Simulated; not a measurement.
A structure of Zr-slab on WS2 (a run towards one local minimum of the spacing) (WS2 trigonal-prismatic (1H); layers strained to one cell) off equilibrium:

```
CELL_PARAMETERS angstrom
      5.47217     0.00000     0.00000
     -2.73608     4.73904     0.00000
      0.00000     0.00000    31.72000
ATOMIC_POSITIONS crystal
  S  0.33333 0.00000 0.28373
  S  0.66667 0.66667 0.28373
  S  0.00000 0.33333 0.28373
  W  0.33333 0.33333 0.33323
  W  0.66667 0.00000 0.33323
  W  0.00000 0.66667 0.33323
  S  0.33333 0.00000 0.38272
  S  0.66667 0.66667 0.38272
  S  0.00000 0.33333 0.38272
  Zr 0.33333 0.33333 0.47415
  Zr 0.66667 0.00000 0.47415
  Zr 0.00000 0.66667 0.47415
  Zr 0.33333 0.00000 0.55485
  Zr 0.66667 0.66667 0.55485
  Zr 0.00000 0.33333 0.55485
  Zr 0.33333 0.33333 0.63556
  Zr 0.66667 0.00000 0.63556
  Zr 0.00000 0.66667 0.63556
  Zr 0.33333 0.00000 0.71627
  Zr 0.66667 0.66667 0.71627
  Zr 0.00000 0.33333 0.71627
```

Computed with PBE+D3(BJ) (plane waves to 420 eV, PAW). Scalar-relativistic, without spin–orbit coupling. Its k-point mesh 9×9×1, Fermi–Dirac width 0.05 eV. A dipole correction is on.

### Question
What forces act on the atoms (eV/Å, in the order given)?

### Answer
```json
[
 {"atom": "S1", "Fx": "0.000", "Fy": "0.000", "Fz": "-0.234"},
 {"atom": "S2", "Fx": "0.000", "Fy": "0.000", "Fz": "-0.234"},
 {"atom": "S3", "Fx": "0.000", "Fy": "0.000", "Fz": "-0.234"},
 {"atom": "W4", "Fx": "0.000", "Fy": "0.000", "Fz": "-0.134"},
 {"atom": "W5", "Fx": "0.000", "Fy": "0.000", "Fz": "-0.134"},
 {"atom": "W6", "Fx": "0.000", "Fy": "0.000", "Fz": "-0.134"},
 {"atom": "S7", "Fx": "0.000", "Fy": "0.000", "Fz": "0.934"},
 {"atom": "S8", "Fx": "0.000", "Fy": "0.000", "Fz": "0.934"},
 {"atom": "S9", "Fx": "0.000", "Fy": "0.000", "Fz": "0.934"},
 {"atom": "Zr10", "Fx": "0.000", "Fy": "0.000", "Fz": "-0.304"},
 {"atom": "Zr11", "Fx": "0.000", "Fy": "0.000", "Fz": "-0.304"},
 {"atom": "Zr12", "Fx": "0.000", "Fy": "0.000", "Fz": "-0.304"},
 {"atom": "Zr13", "Fx": "0.000", "Fy": "0.000", "Fz": "-0.412"},
 {"atom": "Zr14", "Fx": "0.000", "Fy": "0.000", "Fz": "-0.412"},
 {"atom": "Zr15", "Fx": "0.000", "Fy": "0.000", "Fz": "-0.412"},
 {"atom": "Zr16", "Fx": "0.000", "Fy": "0.000", "Fz": "0.424"},
 {"atom": "Zr17", "Fx": "0.000", "Fy": "0.000", "Fz": "0.424"},
 {"atom": "Zr18", "Fx": "0.000", "Fy": "0.000", "Fz": "0.424"},
 {"atom": "Zr19", "Fx": "0.000", "Fy": "0.000", "Fz": "-0.273"},
 {"atom": "Zr20", "Fx": "0.000", "Fy": "0.000", "Fz": "-0.273"},
 {"atom": "Zr21", "Fx": "0.000", "Fy": "0.000", "Fz": "-0.273"}
]
```
